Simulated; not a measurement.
The reference is PbTiO3 (space group P4mm, No. 99; a = 3.860 Å, c = 4.260 Å).

Structures relaxed with plane-wave PAW DFT at the PBEsol level (unnamed code 420 eV), no spin-orbit coupling.

Base:

Simulated powder pattern, Cu Kα1, λ = 1.54056 Å (kinematic, ideal powder, no thermal factors, no anomalous dispersion; the 10 strongest lines at most, above 2 %, up to 2θ = 90°):

```csv
2θ (°),I/Imax (%),hkl
20.83,25,(001)
23.02,34,(100)
31.24,100,(101)
32.78,43,(110)
39.16,36,(111)
47.04,25,(200)
48.79,15,(102)
54.61,22,(112)
57.56,36,(211)
65.17,14,(202)
```

Perturbation: Hg replaces 50.0 % of the Pb, ordered in a cell of 10 atoms (starting symmetry I4mm) and fully relaxed.

Starting cell:

```
Ti2HgPbO6
1.0
   -3.82024    -3.82024     0.00000
   -3.82024     3.82024     0.00000
    3.82024     0.00000    -4.21575
Ti Pb Hg O
2 1 1 6
Direct
  0.26707   0.76707   0.53413
  0.76707   0.26707   0.53413
  0.99700   0.99700   0.99401
  0.49700   0.49700   0.99401
  0.06032   0.56032   0.12064
  0.56032   0.06032   0.12064
  0.56131   0.56131   0.62261
  0.06131   0.06131   0.62261
  0.56131   0.06131   0.62261
  0.06131   0.56131   0.62261
```

Q: Predict the new powder pattern.

A: 
Simulated powder pattern, Cu Kα1, λ = 1.54056 Å (kinematic, ideal powder, no thermal factors, no anomalous dispersion; the 10 strongest lines at most, above 2 %, up to 2θ = 90°):

```json
[
 {"2θ (°)": "21.53", "d (Å)": "4.124", "I/Imax (%)": "24", "hkl": "(002)"},
 {"2θ (°)": "23.06", "d (Å)": "3.854", "I/Imax (%)": "36", "hkl": "(110)"},
 {"2θ (°)": "31.75", "d (Å)": "2.816", "I/Imax (%)": "100", "hkl": "(112)"},
 {"2θ (°)": "32.84", "d (Å)": "2.725", "I/Imax (%)": "45", "hkl": "(200)"},
 {"2θ (°)": "39.61", "d (Å)": "2.274", "I/Imax (%)": "38", "hkl": "(202)"},
 {"2θ (°)": "47.12", "d (Å)": "1.927", "I/Imax (%)": "27", "hkl": "(220)"},
 {"2θ (°)": "50.13", "d (Å)": "1.818", "I/Imax (%)": "14", "hkl": "(114)"},
 {"2θ (°)": "55.86", "d (Å)": "1.644", "I/Imax (%)": "21", "hkl": "(204)"},
 {"2θ (°)": "57.94", "d (Å)": "1.590", "I/Imax (%)": "37", "hkl": "(312)"},
 {"2θ (°)": "66.34", "d (Å)": "1.408", "I/Imax (%)": "14", "hkl": "(224)"}
]
```

The indices refer to each structure's own conventional cell; one index is shown for lines that coincide. The space group is now I4mm (No. 107).

Each cell is one ordered arrangement of few atoms, which overstates ordering effects compared with a random alloy. Stability against distortions was not tested. At this level the bands of the Hg-substituted cell overlap slightly, while PbTiO3 has a gap; semilocal functionals such as PBEsol underestimate gaps, so the substituted cell may not be a true metal. All final runs are without spin polarisation.
